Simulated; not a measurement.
# A computed series for PtSe2: response to strain

Consider PtSe₂ in the CdI2 type structure (space group P-3m1, No. 164; a = 3.735 Å, c = 5.207 Å; layered, stacked along the Cartesian z axis; relaxed with 0.1 eV smearing). Axes: x lies along a and z along c of the hexagonal cell.

Strains are applied to the cell and any free atomic positions relax; under biaxial strain the out-of-plane vector relaxes too.

Level of theory: Kohn–Sham DFT with the r2SCAN+rVV10 functional, run with PAW and 500 eV plane waves, no spin-orbit coupling.

Problem. Only one of these has a band gap. Which?
A. biaxial strain −3.33 %, plane normal [001], relaxed out of plane
B. biaxial strain −0.74 %, plane normal [001], relaxed out of plane
C. isotropic strain +1.21 %

Solution. A, biaxial strain −3.33 %, plane normal [001], relaxed out of plane. Computed: isotropic strain +1.21 %: zero; biaxial strain −3.33 %, plane normal [001], relaxed out of plane: 0.51 eV; biaxial strain −0.74 %, plane normal [001], relaxed out of plane: zero

Spin-orbit coupling, missing from the scalar runs, can matter with Pt. No phonon test of stability was made. The final runs are not spin-polarised. A zero or small gap of PtSe2 can be the functional's error rather than a property of the material.
